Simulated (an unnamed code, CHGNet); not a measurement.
# LaCl₃ (P6₃/m, No. 176; UCl₃ type): properties by level of theory

```json
[
 {"level (code)": "CHGNet-r²SCAN (CHGNet)", "lattice parameter a (Å)": "7.527", "lattice parameter c (Å)": "4.374"},
 {"level (code)": "LDA (unnamed code)", "lattice parameter a (Å)": "7.314", "lattice parameter c (Å)": "4.279"},
 {"level (code)": "PBE (unnamed code)", "lattice parameter a (Å)": "7.606", "lattice parameter c (Å)": "4.378"},
 {"level (code)": "PBE-D3(BJ) (unnamed code)", "lattice parameter a (Å)": "7.445", "lattice parameter c (Å)": "4.359"},
 {"level (code)": "r²SCAN-D4 (unnamed code)", "lattice parameter a (Å)": "7.490", "lattice parameter c (Å)": "4.380"}
]
```

Caveats: the relaxation could not lower the start's symmetry, so the cell can be a saddle point above a distorted one (CHGNet-r²SCAN, LDA, PBE, PBE-D3(BJ), r²SCAN-D4). The unnamed code's density-functional and Hartree–Fock values are scalar-relativistic unless marked +SOC, with PAW data made under PBE.

The unnamed code is a first-principles code.
